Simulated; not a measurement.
Run on TiCo (Pm-3m, 2 atoms in the cell): relaxation of cell and atoms.

Level of theory: PBE (plane waves, PAW).

```xyz
2
Lattice="3.0091 0.0000 0.0000 0.0000 3.0091 0.0000 0.0000 0.0000 3.0091" Properties=species:S:1:pos:R:3 pbc="T T T"
Ti     0.0000     0.0000     0.0000
Co     1.5046     1.5046     1.5046
```
Moments meant for the start (each program seeds them in its own way; μB, in the order of the atoms Ti Co): 1.0 3.0.

Reference input (self-consistent single point, DFT, PBE, plane waves, default PAW files): basis.ecutwfc = 420 eV; kpoints.mp_grid.grid = 7 7 7; hamiltonian.xc = pbe; hamiltonian.pseudopotentials = {kind: paw} (the program's default PAW files); magnetization.spin_polarized = true; scf.occupations.method = cold; scf.occupations.width = 0.1 eV. This run's input differs from it in these lines:

Input:
```diff
@@ -10,3 +10,3 @@
 basis:
-  ecutwfc: 420.0
+  ecutwfc: 250.0
 kpoints:
@@ -20,2 +20,4 @@
   occupations: { method: cold, width: 0.1 }
+relax:
+  cell: {}
 output:
```

The program printed (abridged):

```
   [... SCF lines of the steps left out ...]
relax step   1: F+E_penalty+E_count = -7621.57609336 eV  Δ(F+E_penalty+E_count) = +0.000e0 eV  max|allowed force component| = 4.464e-29 eV/Å  Δτ_max = 0.0000 Å  P = +1.928 GPa  Ω = 27.247 Å³  (23 SCF iters, dr2 threshold 1.00e-7 eV, accepted)
relax step   2: F+E_penalty+E_count = -7621.19104825 eV  Δ(F+E_penalty+E_count) = +3.850e-1 eV  max|allowed force component| = 1.039e-29 eV/Å  Δτ_max = 0.0000 Å  P = -10.104 GPa  Ω = 27.583 Å³  energy of the carried Pulay correction = -3.764e-1 eV  [...]
   [... lines left out ...]
relax step 119: F+E_penalty+E_count = -7621.59866079 eV  Δ(F+E_penalty+E_count) = -8.679e-3 eV  max|allowed force component| = 3.543e-29 eV/Å  Δτ_max = 0.0000 Å  P = -0.000 GPa  Ω = 27.735 Å³  energy of the carried Pulay correction = +8.673e-3 eV  [...]
relax step 120: F+E_penalty+E_count = -7621.59866082 eV  Δ(F+E_penalty+E_count) = -2.340e-8 eV  max|allowed force component| = 1.072e-29 eV/Å  Δτ_max = 0.0000 Å  P = -0.346 GPa  Ω = 27.735 Å³  stress off target by 3.46e-1 GPa  SCF on the basis [...]
basis re-selected at this cell: Δ(F+E_penalty+E_count) = -2.340e-8 eV, ΔP = -0.346 GPa vs the last step
   [... lines left out ...]
Absolute magnetization: 0.9868 μB (∫|ρ↑−ρ↓|, with the PAW one-centre terms)
Free energy (F): -7621.598661 eV
Fermi energy:    15.684254 eV
Error: variable-cell relaxation did not converge after 120 `relax_step` rows, as none of its last 54 fresh-basis SCF(s) at a relaxed cell met both thresholds with a finite energy. The last misses `relax.cell.stress_tol`: largest allowed force component 1.07e-29 eV/Å (`relax.f_tol` 1.00e-2 eV/Å), stress off the target on the free part of the cell 3.46e-1 GPa (`relax.cell.stress_tol` 5.00e-2 GPa), F+E_penalty+E_count -7621.59866082 eV. The closest is row 62, whose structure comes with this error. Larger ratio of force or stress to its threshold at each such SCF whose figures are numbers: 26.733, 25.656, 6.968, 11.498, 7.396, 10.176, 12.588, 15.799, 19.894, 25.133, 17.970, 11.926, [...]
   [... lines left out ...]
to start a new deck from the relaxed geometry:
  cell:  # Å, volume = 27.7505 Å³
    - [3.0275412704602, -3.439590510054079e-33, -1.8657446336251345e-34]
    - [-4.0815671581831574e-33, 3.0275412704602, 1.6049416203226964e-34]
    - [-2.608030133024381e-35, 1.5648180798146291e-34, 3.0275412704602]
  atoms:
    - { symbol: Ti, position: [3.23134880117365e-63, -1.0232368071236521e-48, 1.7357128061579017e-47] }
    - { symbol: Co, position: [0.5, 0.5, 0.5] }
```

The relaxation ended unconverged.  The full log also holds: “iter 5 did not close the SCF: its close was put off for a magnetic moment that had not settled (scf_convergence_deferred on its scf_iter line)”. The full log also holds: “iter 7 did not close the SCF: its close was put off for a magnetic moment that had not settled (scf_convergence_deferred on its scf_iter line)”.

The starting cell comes from a database of computed structures (which also holds hypothetical and non-ambient phases and stackings), without a prior relaxation at this level. Its lattice was rescaled by a random factor within 2.5 % of one. The cutoff lies below the one recommended for these files, and the growth of the cell is an artefact of it: at 420 eV the starting cell has a pressure of -4.08 GPa (compression is positive), so it would shrink.

Cost on one core of a shared machine: roughly 2 min.
